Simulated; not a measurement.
Base system: InAs in the zinc blende structure (space group F-43m, No. 216; a = 6.186 Å). Axes: x, y, z lie along the cube axes.

Structures relaxed with PBE, PAW, 420 eV (no spin-orbit coupling).

Base:

Simulated powder pattern, Cu Kα1, λ = 1.54056 Å (kinematic, ideal powder, no thermal factors, no anomalous dispersion; the 10 strongest lines at most, above 2 %, up to 2θ = 90°):

| 2θ (°) | I/Imax (%) | hkl |
|---|---|---|
| 24.91 | 100 | (111) |
| 28.84 | 4.1 | (200) |
| 41.24 | 75 | (220) |
| 48.78 | 47 | (311) |
| 59.74 | 12 | (400) |
| 65.74 | 19 | (331) |
| 75.18 | 24 | (422) |
| 80.63 | 14 | (333) |
| 89.55 | 8.0 | (440) |

After one change:

Simulated powder pattern, Cu Kα1, λ = 1.54056 Å (kinematic, ideal powder, no thermal factors, no anomalous dispersion; the 10 strongest lines at most, above 2 %, up to 2θ = 90°):

```json
[
 {"2θ (°)": "24.68", "I/Imax (%)": "100"},
 {"2θ (°)": "39.76", "I/Imax (%)": "27"},
 {"2θ (°)": "41.39", "I/Imax (%)": "48"},
 {"2θ (°)": "47.36", "I/Imax (%)": "34"},
 {"2θ (°)": "50.19", "I/Imax (%)": "14"},
 {"2θ (°)": "57.49", "I/Imax (%)": "8.9"},
 {"2θ (°)": "65.86", "I/Imax (%)": "12"},
 {"2θ (°)": "73.29", "I/Imax (%)": "17"},
 {"2θ (°)": "76.58", "I/Imax (%)": "7.5"},
 {"2θ (°)": "77.60", "I/Imax (%)": "7.5"}
]
```

Task: What was done to the base?
A. biaxial strain +3.56 %, plane normal [001], relaxed out of plane
B. uniaxial stress, 0.5 GPa tension along z
C. uniaxial strain ε_zz = +5.50 %
D. isotropic strain −1.49 %

Result: A, biaxial strain +3.56 %, plane normal [001], relaxed out of plane. Its volume per atom is 30.52 Å³ against 29.59 Å³, and its space group is I-4m2 (No. 119).

Stability under load was not tested beyond the relaxation. The final runs are not spin-polarised.
